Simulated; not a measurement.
```
CELL_PARAMETERS angstrom
     -5.88990     5.88990     5.88990
      5.88990    -5.88990     5.88990
      5.88990     5.88990    -5.88990
ATOMIC_POSITIONS crystal
  Al 0.99529 0.24529 0.75000
  Al 0.99142 0.49142 0.49142
  In 0.99589 0.74589 0.25000
  In 0.25000 0.00411 0.75411
  Al 0.00000 0.00858 0.00000
  In 0.24589 0.25000 0.49589
  Al 0.25000 0.49529 0.24529
  In 0.50411 0.75411 0.75000
  In 0.25411 0.75000 0.00411
  Al 0.50858 0.00000 0.50000
  Al 0.50471 0.25471 0.25000
  In 0.75000 0.49589 0.74589
  Al 0.50000 0.50000 0.00858
  Al 0.74529 0.75000 0.49529
  Al 0.75000 0.00471 0.25471
  Al 0.75471 0.25000 0.00471
  As 0.24569 0.48325 0.99682
  As 0.23435 0.73435 0.73435
  As 0.26565 0.00000 0.50000
  As 0.51675 0.26244 0.01357
  As 0.25431 0.25114 0.23756
  As 0.50000 0.50000 0.76565
  As 0.49682 0.74569 0.48325
  As 0.76244 0.01357 0.01675
  As 0.51357 0.01675 0.26244
  As 0.75114 0.23756 0.75431
  As 0.74886 0.50318 0.48643
  As 0.00000 0.76565 0.00000
  As 0.73756 0.75431 0.25114
  As 0.98325 0.99682 0.74569
  As 0.98643 0.24886 0.50318
  As 0.00318 0.48643 0.24886
```

The mixing enthalpy is taken against the end members in the zinc blende type, relaxed in the same cell and mesh.

The numbers are results of PBE (plane waves to 420 eV, PAW), not measurements. No spin–orbit coupling; PBE gaps are too small against experiment. Its k-point mesh 3×3×3, Fermi–Dirac width 0.01 eV.

Give the composition and order of this alloy cell, and its volume, bond lengths, mixing enthalpy and gap.

A 32-atom cell of (Al,In)As started in the zinc blende structure, site fractions Al 0.625, In 0.375, short-range order -0.07 in the first shell of the mixed sites (0 is random, a negative value favours unlike neighbours), space group I2_13 at the end, an ordered arrangement that its symmetry holds.
```
Item                                                                                               Value
----------------------------------------------------------  --------------------------------------------
volume per atom                                                                                 25.54 Å³
Al–As bonds                                                 2.493 Å on average, from 2.478 to 2.502 (40)
As–In bonds                                                 2.653 Å on average, from 2.637 to 2.669 (24)
mixing enthalpy per site of the mixed sublattice                                                  23 meV
departure of the mean lattice parameter from Vegard's line                                        -0.2 %
PBE gap over the mesh and listed points off it                                                   0.82 eV
```
